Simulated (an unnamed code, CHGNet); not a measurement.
# MgS (rock salt), {100} plane, cut in the gap of 2.62 Å between MgS and MgS layers, slip along <100>

One fault in a tilted periodic cell of 6 layers (15.690 Å high, held); atoms relax along the normal alone, which with the held height raises the peaks somewhat. Slip vector 5.230 Å long. Levels: PBE (unnamed code, plane waves, PAW) and the machine-learned potential CHGNet 0.3.0.

Scalar-relativistic, no spin-orbit coupling.

```json
[
 {"fraction of slip": "0.000", "CHGNet γ (mJ/m²)": "0", "PBE γ (mJ/m²)": "0"},
 {"fraction of slip": "0.056", "CHGNet γ (mJ/m²)": "30", "PBE γ (mJ/m²)": "64"},
 {"fraction of slip": "0.111", "CHGNet γ (mJ/m²)": "151", "PBE γ (mJ/m²)": "…"},
 {"fraction of slip": "0.167", "CHGNet γ (mJ/m²)": "376", "PBE γ (mJ/m²)": "565"},
 {"fraction of slip": "0.222", "CHGNet γ (mJ/m²)": "618", "PBE γ (mJ/m²)": "893"},
 {"fraction of slip": "0.278", "CHGNet γ (mJ/m²)": "786", "PBE γ (mJ/m²)": "1170"},
 {"fraction of slip": "0.333", "CHGNet γ (mJ/m²)": "906", "PBE γ (mJ/m²)": "…"},
 {"fraction of slip": "0.389", "CHGNet γ (mJ/m²)": "985", "PBE γ (mJ/m²)": "1520"},
 {"fraction of slip": "0.444", "CHGNet γ (mJ/m²)": "1030", "PBE γ (mJ/m²)": "1610"},
 {"fraction of slip": "0.500", "CHGNet γ (mJ/m²)": "1050", "PBE γ (mJ/m²)": "1640"},
 {"fraction of slip": "0.556", "CHGNet γ (mJ/m²)": "1030", "PBE γ (mJ/m²)": "1610"},
 {"fraction of slip": "0.611", "CHGNet γ (mJ/m²)": "985", "PBE γ (mJ/m²)": "1520"},
 {"fraction of slip": "0.667", "CHGNet γ (mJ/m²)": "906", "PBE γ (mJ/m²)": "…"},
 {"fraction of slip": "0.722", "CHGNet γ (mJ/m²)": "786", "PBE γ (mJ/m²)": "1170"},
 {"fraction of slip": "0.778", "CHGNet γ (mJ/m²)": "618", "PBE γ (mJ/m²)": "893"},
 {"fraction of slip": "0.833", "CHGNet γ (mJ/m²)": "376", "PBE γ (mJ/m²)": "565"},
 {"fraction of slip": "0.889", "CHGNet γ (mJ/m²)": "151", "PBE γ (mJ/m²)": "…"},
 {"fraction of slip": "0.944", "CHGNet γ (mJ/m²)": "30", "PBE γ (mJ/m²)": "64"}
]
```

Task: Fill in the missing entries.

Result: 
- 0.111, PBE γ (mJ/m²): 260
- 0.333, PBE γ (mJ/m²): 1380
- 0.667, PBE γ (mJ/m²): 1380
- 0.889, PBE γ (mJ/m²): 260

At the PBE peak CHGNet gives 64 % of the PBE energy.
